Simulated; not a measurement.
For antifluorite K2O, PBE (plane waves, PAW) gives:

| Item | Value |
|---|---|
| lattice constant a | 6.478 Å |
| bulk modulus B0 | 27.0 GPa |
| cohesive energy | 2.63 eV/atom |
| band gap at the measured cell | 1.78 eV |

### Question
What does HSE06 (plane waves, PAW) give for the same quantities?

### Answer

- lattice constant a: 6.396 Å (shrinks by 1.3 %)
- bulk modulus: 31.1 GPa (goes up by 15 %)
- cohesive energy: 2.44 eV/atom (falls by 0.19 eV/atom)
- band gap at the measured cell: 3.01 eV (goes up by 1.23 eV)

For comparison: lattice constant a 6.440 Å (measured, temperature not stated, not corrected to a static lattice; as tabulated in Syrotyuk et al. (2015), arXiv:1510.06546).

Changes are worked out from the printed values.

Unless a cell is named, each level is at its own relaxed cell (PBE 22.65, HSE06 21.80 Å³/atom).

Density-functional gaps are differences of (generalised) Kohn–Sham levels.

The program's density-functional and Hartree–Fock values are scalar-relativistic unless marked +SOC, with PAW data made under PBE.
